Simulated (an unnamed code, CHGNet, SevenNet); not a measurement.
## How the lattice parameter c of Mo2N (I4₁/amd, No. 141, 6 atoms in the primitive cell, c of the conventional body-centred cell; start mp-27953) moves with the method

No measured value is used here.

```csv
level (code),value (Å)
CHGNet 0.3.0,7.861
CHGNet-r²SCAN,7.402
SevenNet-0,8.177
LDA (unnamed code),7.907
PBEsol (unnamed code),7.952
```

The crystal itself was run without spin with LDA, PBEsol; a magnetic state was not tried in these runs. CHGNet 0.3.0, CHGNet-r²SCAN, SevenNet-0, LDA, PBEsol: the relaxation could not lower the start's symmetry, so the cell can be a saddle point above a distorted one. LDA, PBEsol: the run has no spin polarisation, so it can have missed a magnetic state. The unnamed code's density-functional and Hartree–Fock values are scalar-relativistic unless marked +SOC, with PAW data made under PBE.

Machine-learned potentials (CHGNet 0.3.0, CHGNet-r²SCAN, SevenNet-0) are trained on DFT data: a solid inside that data is no test of them.

A start named mp-… is a Materials Project structure, which need not be a measured phase.

The unnamed code is an electronic-structure program.
